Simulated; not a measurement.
The parent structure is MgSe in the wurtzite structure (space group P6_3mc, No. 186; a = 4.223 Å, c = 6.815 Å; a cell from a computed database, its experimental status unchecked). Axes: x lies along a and z along c of the hexagonal cell.

Method: r2SCAN, PAW, cutoff 500 eV, without spin-orbit coupling, earlier PAW set.

Strains are applied to the cell and any free atomic positions relax; under biaxial strain the out-of-plane vector relaxes too.

One change was made to it. Results:

```csv
quantity,base,after
"valence-band top at Γ (three highest levels, from the VBM)","0.00, -0.07, -0.07 eV","0.00, -0.09, -0.22 eV"
band gap,3.35 eV,3.13 eV
"pressure (mean of the normal stresses, compression positive)",0.0 kbar,-16.0 kbar
```

Which of these changes matches the shifts?
(A) biaxial strain +4.34 %, plane normal [001], relaxed out of plane
(B) uniaxial strain ε_yy = +3.43 %
(C) uniaxial strain ε_zz = −0.65 %

B, uniaxial strain ε_yy = +3.43 %. For comparison, the band gap in the other runs: uniaxial strain ε_zz = −0.65 % gives 3.36 eV; biaxial strain +4.34 %, plane normal [001], relaxed out of plane gives 2.83 eV.

Stability against distortions was not tested. This is not the structure that MgSe has at room temperature and ambient pressure.
